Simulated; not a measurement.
Structure of amorphous Al₃₂O₄₈ (periodic cell): The frame is taken from the quench, at a set temperature of 300 K (the stretch ran at a mean of 456 K), run with the CHGNet potential and a short-range wall. O atoms were pushed apart under 1.9 Å during the dynamics, to hinder bonds among them. The volume is set by the preparation, not predicted. It is a model cell: composition and starting density were chosen by hand, and all elements were melted together. The stretch lasted under a few ps.

```xyz
80
Lattice="9.8185 0.0000 0.0000 0.0000 9.8185 0.0000 0.0000 0.0000 9.8185" Properties=species:S:1:pos:R:3 pbc="T T T"
Al     3.6844     6.9098     5.5006
Al     5.4907     4.7572     1.7363
Al     5.7898     5.4127     7.0860
Al     1.6484     8.9190     2.4054
Al     5.1027     7.3828     2.4833
Al     2.9807     7.2177     0.5798
Al     6.4411     0.7024     3.0672
Al     4.7912     1.2365     6.3763
Al     1.4179     9.1639     5.2440
Al     8.4425     7.8219     7.6672
Al     2.9705     4.4936     9.2192
Al     7.9254     5.3653     2.8991
Al     4.5348     3.9703     4.8649
Al     2.1313     1.5128     7.9057
Al     5.8675     8.6110     6.3076
Al     9.7511     0.3023     9.7214
Al     2.2771     1.8059     4.6413
Al     0.1097     4.2841     5.0599
Al     9.1627     1.3128     3.0064
Al     0.4196     6.5657     2.9494
Al     1.2212     7.0396     7.2133
Al     6.9622     0.8555     8.2114
Al     8.9085     4.8553     7.4967
Al     4.9198     2.8601     8.8911
Al     4.2519     9.3731     3.5338
Al     4.0983     2.6659     2.2340
Al     0.4850     3.1965     0.0315
Al     7.7274     2.4916     0.7821
Al     0.4305     5.9155     0.2414
Al     8.7771     8.2424     4.8630
Al     1.3358     3.7220     2.5644
Al     7.4694     3.0160     5.4634
O      4.2215     3.5336     0.6178
O      9.4049     4.5835     9.1682
O      0.5709     5.4447     6.5191
O      9.4388     0.0176     4.2499
O      8.3338     9.4561     8.6829
O      0.6437     2.6736     4.3580
O      2.5493     7.8663     6.3415
O      1.7757     0.9000     6.1808
O      4.8411     1.1776     2.6753
O      6.3140     6.0407     2.6978
O      3.4857     5.1473     5.5970
O      9.7215     2.8300     1.7741
O      6.2947     1.8247     9.5429
O      8.8568     3.3967     6.4848
O      4.9316     9.6571     5.1691
O      7.0936     4.0216     1.2804
O      0.3530     0.1421     1.6417
O      8.9063     1.9246     9.4372
O      6.0981     4.3110     5.7495
O      2.5621     0.1380     3.8739
O      1.8564     3.1202     8.5484
O      7.5712     8.3936     6.0547
O      1.3140     7.2899     1.2452
O      2.5395     6.2811     8.9998
O      6.0039     8.7956     2.8818
O      1.1377     5.0908     3.6507
O      4.8020     3.9616     3.1395
O      3.9964     7.5362     3.9189
O      9.0982     5.8673     1.6917
O      1.6482     4.3594     0.9000
O      3.4644     8.7213     1.6278
O      1.2435     7.8393     3.8037
O      8.2499     4.1701     4.1511
O      8.6659     6.8183     3.9110
O      3.9513     2.3289     5.2099
O      6.4221     2.0486     6.8805
O      0.0589     7.1412     8.6614
O      1.4256     0.2324     8.8710
O      5.1493     6.9695     6.5815
O      7.7383     1.2449     1.9775
O      3.8877     1.8179     7.9055
O      7.1062     1.7140     4.3384
O      4.6742     4.5757     8.3319
O      2.5527     2.5459     2.9118
O      0.0786     8.1517     6.3240
O      7.4892     6.0679     7.5563
O      4.4938     6.3719     1.0535
O      5.5920     9.6248     7.7149
```

Method: PBE, scalar-relativistic without spin-orbit coupling (plane waves to 420 eV, PAW). Sampling: the zone centre alone; Fermi-Dirac width 0.02 eV; no spin polarisation.

**Question.** What static pressure (without the ions' kinetic part) does the frame have on this sampling and cutoff?

**Answer.** -0.13 GPa

**Question.** What forces act on the atoms?

**Answer.** 
| atom | Fx | Fy | Fz |
|---|---|---|---|
| Al1 | 0.52 | -2.50 | 0.02 |
| Al2 | 1.17 | 1.95 | -1.43 |
| Al3 | -0.15 | 0.42 | 0.21 |
| Al4 | 0.88 | 0.43 | -0.89 |
| Al5 | 0.60 | -2.20 | -0.54 |
| Al6 | 1.29 | 1.32 | 1.31 |
| Al7 | 1.59 | 0.70 | 0.09 |
| Al8 | 1.41 | 0.20 | 1.13 |
| Al9 | -0.20 | -1.10 | 0.69 |
| Al10 | 0.60 | 0.84 | 0.04 |
| Al11 | -0.03 | 0.84 | 0.04 |
| Al12 | -0.88 | 0.28 | 0.16 |
| Al13 | 0.20 | 0.99 | 1.49 |
| Al14 | 0.00 | -1.85 | -0.89 |
| Al15 | -0.77 | -0.75 | 0.50 |
| Al16 | -0.89 | -0.27 | -0.63 |
| Al17 | -0.47 | 0.71 | -0.49 |
| Al18 | -0.40 | -0.34 | -0.37 |
| Al19 | 1.70 | 0.44 | 0.29 |
| Al20 | -0.52 | 0.00 | 0.20 |
| Al21 | -0.03 | -0.77 | 0.21 |
| Al22 | -0.01 | -0.39 | -0.13 |
| Al23 | 0.49 | 0.44 | 0.21 |
| Al24 | 2.22 | -1.25 | -0.48 |
| Al25 | -0.86 | 0.42 | -0.62 |
| Al26 | -0.05 | -1.58 | -0.14 |
| Al27 | -1.19 | -0.65 | -0.71 |
| Al28 | -1.13 | 0.31 | -0.01 |
| Al29 | -1.19 | 1.47 | 0.18 |
| Al30 | 1.02 | 0.69 | -0.80 |
| Al31 | -2.13 | -0.84 | 1.02 |
| Al32 | -1.77 | -0.01 | -0.26 |
| O33 | -0.27 | -0.63 | 0.99 |
| O34 | 0.24 | -0.15 | -0.28 |
| O35 | -0.80 | -0.16 | -0.05 |
| O36 | 0.19 | -0.61 | 0.36 |
| O37 | -0.81 | -1.12 | -0.80 |
| O38 | 0.60 | -0.46 | -0.02 |
| O39 | -1.33 | 0.95 | 0.10 |
| O40 | 0.57 | 0.42 | 0.18 |
| O41 | -0.82 | -0.14 | -0.36 |
| O42 | -0.55 | 0.35 | 0.02 |
| O43 | 0.23 | 0.43 | -0.63 |
| O44 | 0.65 | 0.11 | 0.59 |
| O45 | -0.37 | 1.39 | 0.28 |
| O46 | 0.23 | 0.93 | 0.42 |
| O47 | 0.43 | 0.29 | 1.53 |
| O48 | -1.40 | 0.71 | 0.65 |
| O49 | 0.48 | -0.34 | 0.77 |
| O50 | 2.07 | 0.40 | -0.84 |
| O51 | -0.31 | -0.44 | -0.47 |
| O52 | -1.40 | -0.30 | 0.08 |
| O53 | -0.64 | 1.00 | 1.17 |
| O54 | -1.94 | 0.16 | 1.41 |
| O55 | 0.05 | -0.62 | 1.09 |
| O56 | -1.04 | -1.41 | -1.19 |
| O57 | 0.27 | 1.19 | 0.34 |
| O58 | -0.41 | 0.03 | 0.04 |
| O59 | -0.02 | 0.18 | -0.42 |
| O60 | 0.80 | 0.22 | -1.01 |
| O61 | 1.67 | 0.14 | -0.79 |
| O62 | 0.78 | 1.55 | -0.85 |
| O63 | -1.23 | -0.63 | 0.43 |
| O64 | 0.25 | 1.41 | 0.12 |
| O65 | 0.93 | 0.19 | 0.35 |
| O66 | 0.21 | -0.30 | -0.28 |
| O67 | -0.68 | 0.13 | 0.13 |
| O68 | 0.44 | -0.38 | 0.17 |
| O69 | -0.39 | -0.31 | -0.57 |
| O70 | 0.32 | 0.87 | -0.12 |
| O71 | 0.05 | 1.35 | -0.64 |
| O72 | -0.78 | -1.57 | 0.25 |
| O73 | 0.15 | -0.50 | -0.42 |
| O74 | 0.50 | -0.55 | -0.05 |
| O75 | 0.55 | -0.52 | -0.61 |
| O76 | 0.01 | 0.08 | -0.55 |
| O77 | 0.27 | 0.36 | -0.18 |
| O78 | 0.87 | -0.47 | 0.25 |
| O79 | -0.10 | -0.78 | 0.85 |
| O80 | 0.41 | -0.38 | -0.85 |
(forces in eV/Å)
